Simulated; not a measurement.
Where the default PAW files enter, the runs use the earlier of the program's two default sets.

Here is the system:

```yaml
crystal:
  lattice:
    - [3.08864, 0.00000, 0.00000]
    - [-1.54432, 2.67484, 0.00000]
    - [1.54432, -0.89161, 2.52186]
  atoms:
    - { symbol: Al, position: [0.00000, 0.00000, 0.00000] }
    - { symbol: N, position: [0.75000, 0.25000, 0.75000] }
```

Space group of this cell: F-43m, zinc blende. The cell is taken as given.

All values below come from r2SCAN (plane waves, PAW).

The current runs along the normal of the first two printed vectors; no spin-orbit coupling. Scaled by the factor s: the length along the current (ions clamped). Meshes 12×12×12 and 12×12 across the current in all rows.

| s | mean pressure (GPa) | slowest mid-gap decay constant κ (1/Å) |
|---|---|---|
| 0.97 | 7.3 | ? |
| 1.00 | 0.2 | 0.281 |
| 1.03 | -5.5 | 0.266 |

Take the slope of the slowest mid-gap decay constant κ against ln s from the two given rows, extrapolate to s = 0.97, and say what the run there gives.

Slope = (0.266 − 0.281) / ln 1.03 = -0.507 1/Å. The line gives 0.281 + (-0.507) × ln 0.97 = 0.296 1/Å. The run gives 0.297 1/Å, 0.001 1/Å over the line, 4 % of the predicted step.
